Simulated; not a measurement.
Functionals compared on NH3 on the 1x1 (111) surface of fcc Pt, one in a 2x2 cell, started at the site 'top Pt', in the program (plane waves, PAW). The structure was relaxed with PBE; the other rows are single points on it, each with its references at the same level. Cutoff 420 eV.

Slab: 20 atoms, 6.9 Å thick at the start under the adsorbate (thin: gaps and levels are the slab's own); k 6x6x1, smearing 0.1 eV, dipole-corrected; 8 atoms held, the rest relaxed; held to the start's symmetry, so lower structures may exist; no spin, no spin-orbit, no U, no dispersion correction. At the end it is bonded to Pt. In PBE it is, or lies within 0.03 eV of, the lowest of the starts that converged. These notes are the PBE run's. Adsorption energies are against NH3(g). A negative adsorption energy means that the adsorbate is more stable on the surface than in its reference.

```tsv
functional	adsorption energy (eV)	work function of the top face (eV)	change of the work function (eV)	rough cost of the single point
PBE	-0.61	2.62	-3.06	–
RPBE	-0.30	2.51	-3.00	around 2.1 core-minutes (rough)
```

The program is a first-principles code.
